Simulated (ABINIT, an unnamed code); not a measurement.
An ABINIT input for a self-consistent single point of C (C2/m, 2 atoms in the cell) (DFT, PBEsol, plane waves, norm-conserving pseudopotentials (PseudoDojo nc-sr-04 PBEsol standard)):

```
# C, PseudoDojo nc-sr-04 PBEsol standard
pp_dirpath "./"
pseudos "C.upf"
acell 4.6420237156 4.6420237156 7.1139302419
rprim
         0.8660128482   -0.5000217462   -0.0000000000
         0.8660128482    0.5000217462   -0.0000000000
        -0.3663323407   -0.0000000000    0.9304840763
natom 2
ntypat 1
znucl 6
typat 1 1
xred
         0.8333600000    0.8333600000    0.0000900000
         0.1666400000    0.1666400000    0.9999100000
ecut 41 Ha
ixc -116133
occopt 7
tsmear 0.05 eV
nband 9
kptopt 1
ngkpt 16 16 9
nshiftk 1
shiftk 0 0 0
nstep 80
toldfe 1.0e-09
prtwf 0
prtden 0
enunit 2
```

Write the same calculation as an input for the unnamed code.

This is the input that was run; spellings and numerical settings could be chosen otherwise.

Unnamed-code input:
```yaml
# C
crystal:
  lattice:
    - [2.127320, -1.228280, 0.000000]
    - [2.127320, 1.228280, 0.000000]
    - [-1.379069, 0.000000, 3.502835]
  atoms:
    - { symbol: C, position: [0.833360, 0.833360, 0.000090] }
    - { symbol: C, position: [0.166640, 0.166640, 0.999910] }
basis:
  ecutwfc: 30.9 Ry
kpoints:
  mp_grid:
    grid: [16, 16, 9]
hamiltonian:
  xc: pbesol
  pseudopotentials:
    kind: paw
scf:
  occupations:
    method: gaussian
    width: 0.0037 Ry
output:
  forces: true
  eigenvalues: true
  stress: true
```

Basis settings and potentials, where a program has them, do not carry over. This input uses DFT, PBEsol, plane waves, default PAW files made with PBE. The width in Ry is rounded to four decimals. Both were run: pressure 1.78 GPa in ABINIT and 0.38 in the unnamed code; largest force 0.003 eV/Å in ABINIT and 0.003 in the unnamed code; gap on the mesh 0.610 eV in ABINIT and 0.608 in the unnamed code. The cell is a stacking of flat graphite layers, a semimetal: the 16 × 16 in-plane mesh misses the K point, near which the bands meet, so this gap is an artefact of the mesh in both codes. The unnamed code's pressure is the one without its finite-basis correction.

On the unnamed code: the starting cell comes from a database of computed structures (which also holds hypothetical and non-ambient phases and stackings), without a prior relaxation at this level. Another mesh or the band path of this cell gives a smaller gap, so this value is not converged in the mesh.

On ABINIT: the starting cell comes from a database of computed structures (which also holds hypothetical and non-ambient phases and stackings), without a prior relaxation at this level. Another mesh or the band path of this cell gives a smaller gap, so this value is not converged in the mesh.
